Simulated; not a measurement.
Step by step: formation energy of SiC (CsCl type, Pm-3m) from the elements

Consider the formation energy of SiC (CsCl type, Pm-3m) from the elements. Reaction: C (graphite) + Si (diamond) → SiC (CsCl type). The sign is products less reactants. The value is per atom of the solid.

SiC (CsCl type, Pm-3m), 2 atoms in the cell; this is a structure built by hand that this text hasn't matched to a measured one. Conventional cell: a = b = c = 2.610 Å, α = β = γ = 90.00°.

Setting: static, neutral cells (PAW) whose structures rest at the PBE+D3(BJ) level. The program runs with its default PAW set. Other levels take these structures, unless marked own geometry. The lattices are those relaxed with PBE+D3(BJ), so at other levels the solids can be strained, which adds to the spread. A dispersion term (D3(BJ), or D4 for r2SCAN) was computed beside these levels and is taken off wherever the name lacks it.

Total energies of the cells in eV, at zero smearing width. They compare only within one column; the weights balance every element.

```tsv
cell	atoms	weight	PBE	r2SCAN+D4 (own geometry)
SiC (CsCl type)	2	+4	-883.00556	-886.92880
C (graphite)	4	−1	-1003.71719	-1006.97076
Si (diamond)	2	−2	-1271.61126	-1278.37052
```

PBE: 4 × (-883.00556) − (-1003.71719) − 2 × (-1271.61126) = 14.917 eV; dividing by 8 atoms gives 1.86 eV/atom.

r2SCAN+D4 (own geometry): 4 × (-886.92880) − (-1006.97076) − 2 × (-1278.37052) = 15.997 eV; dividing by 8 atoms gives 2.00 eV/atom.

What follows from the PBE value: A formula unit of SiC has 2 atoms, so it forms with 1.8647 × 2 = 3.729 eV, or 359.8 kJ/mol at 96.485 kJ/mol per eV.
